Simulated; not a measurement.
**YN (model structure, started from the GeS type, Fm-3m, No. 225, 8 atoms in the cell)**

All values below come from r²SCAN (PAW).

Numerical settings: plane-wave cutoff 560 eV, 4×10×10 k mesh (along the axes of the cell as run), Fermi–Dirac smearing 0.01 eV, scalar-relativistic PAW data made under PBE.

Cell (relaxed at this level):

```
YN
1.0
    9.79102     0.00000     0.00000
    0.00000     3.46172     0.00000
    0.00000     0.00000     3.46172
Y N
4 4
Direct
  0.12500   0.25000   0.25000
  0.37500   0.75000   0.75000
  0.87500   0.75000   0.75000
  0.62500   0.25000   0.25000
  0.87500   0.25000   0.25000
  0.62500   0.75000   0.75000
  0.12500   0.75000   0.75000
  0.37500   0.25000   0.25000
```

For YN (model structure, started from the GeS type, Fm-3m, No. 225, 8 atoms in the cell), the band gap is 0.58 eV (on the SCF k mesh) and the bulk modulus comes out as 170 GPa.

Note: the bulk modulus is −V dP/dV from two relaxed cells at ±2 % in volume.

Spin–orbit coupling is not included.

A model structure was made by putting elements into a prototype or built by hand; here it ended with the formula and space group of a phase in our tables.
